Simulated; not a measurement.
Functionals compared on a constructed model of the (0001) surface of 4H silicon carbide, Si-terminated, (√3x√3)R30° B adatom at H3 (bottom of the slab: 3 H on 3 bottom sites), in the program (plane waves, PAW). The structure was relaxed with PBE; the other rows are single points on it. Cutoff 420 eV (500 eV for r2SCAN). HSE06 used the coarser mesh 4x4x1.

Slab: 28 atoms, 10.4 Å thick at the start with caps and adatoms (thin: gaps and levels are the slab's own); k 6x6x1, smearing 0.025 eV, dipole-corrected; 6 atoms held, the rest relaxed; symmetry of the start imposed; no spin, no spin-orbit, no U. In PBE it lies 0.56 eV a 1x1 cell over the lowest computed structure of the same composition ((√3x√3)R30° B adatom at T4). These notes are the PBE run's.

```
functional  gap of the slab on its k-mesh (eV)  highest filled level below the top vacuum level (eV)          rough cost of the single point
----------  ----------------------------------  ----------------------------------------------------  --------------------------------------
PBE                                       1.21                                                  5.50                                       –
r2SCAN                              (withheld)                                            (withheld)  about 40 core-seconds (a rough figure)
```

Task: Fill in the missing entries.

Result: 
- r2SCAN, gap of the slab on its k-mesh (eV): 1.41
- r2SCAN, highest filled level below the top vacuum level (eV): 5.61

The program is a first-principles code.
